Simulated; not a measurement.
**How far PBE and r2SCAN part for SnTe, biaxial strain +1.55 %, plane normal [001], relaxed out of plane**

Consider SnTe in the rock salt structure (space group Fm-3m, No. 225; a = 6.4092 Å). Axes: x, y, z lie along the cube axes.

(Cell as relaxed with PBE.)

Levels (PAW): PBE (420 eV, no SOC); r2SCAN (500 eV, spin-orbit coupling left out).

Each level relaxes its own structure.

```json
[
 {"base": "volume per atom", "PBE": "32.91 Å³", "r2SCAN": "32.30 Å³"},
 {"base": "lattice parameter a", "PBE": "6.409 Å", "r2SCAN": "6.370 Å"},
 {"base": "band gap", "PBE": "0.05 eV", "r2SCAN": "0.13 eV"}
]
```

Perturbation: biaxial strain +1.55 %, plane normal [001], relaxed out of plane (Cartesian); in-plane vectors clamped, the third vector and the atoms free.

| quantity | PBE | r2SCAN |
|---|---|---|
| band gap | 0.12 eV | … |
| shortest interatomic distance | 3.202 Å | … |

Question: Given the PBE results, estimate those of r2SCAN.

Answer: 
- band gap, r2SCAN: 0.20 eV
- shortest interatomic distance, r2SCAN: 3.183 Å

PBE's band gap lies 0.08 eV below r2SCAN's; PBE's shortest interatomic distance lies 0.019 Å above r2SCAN's (0.6 %). Neither level is exact; r2SCAN is the comparison here, not a measurement.

With Te present, leaving out spin-orbit coupling can change the band edges. No phonon test of stability was made. A zero or small gap of SnTe can be the functional's error rather than a property of the material.
